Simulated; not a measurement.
Consider SiO$_{2}$ (space group P3_221, No. 154; a = 4.866 Å, c = 5.365 Å).

The values are results of LDA (plane waves to 420 eV, PAW, no SOC), not measurements.

Before the change:

The density comes out as 2.72 g/cm³ and the c/a ratio is 1.103. The shortest interatomic distance is 1.608 Å.

It is then changed as follows: a hydrostatic pressure of 9 GPa.

### Question
What does the calculation give for the density, c/a ratio and shortest interatomic distance after the change?

### Answer
The density increases by 0.48 g/cm³, from 2.72 g/cm³ to 3.20 g/cm³; the c/a ratio goes up by 0.0329 to 1.135; the shortest interatomic distance shrinks by 0.009 Å, from 1.608 Å to 1.599 Å.

Load acts through the strain it causes; cell and atoms are relaxed under it. No phonon test of stability was made. Competing high-pressure phases were not computed.

The program is a code for electronic structure.
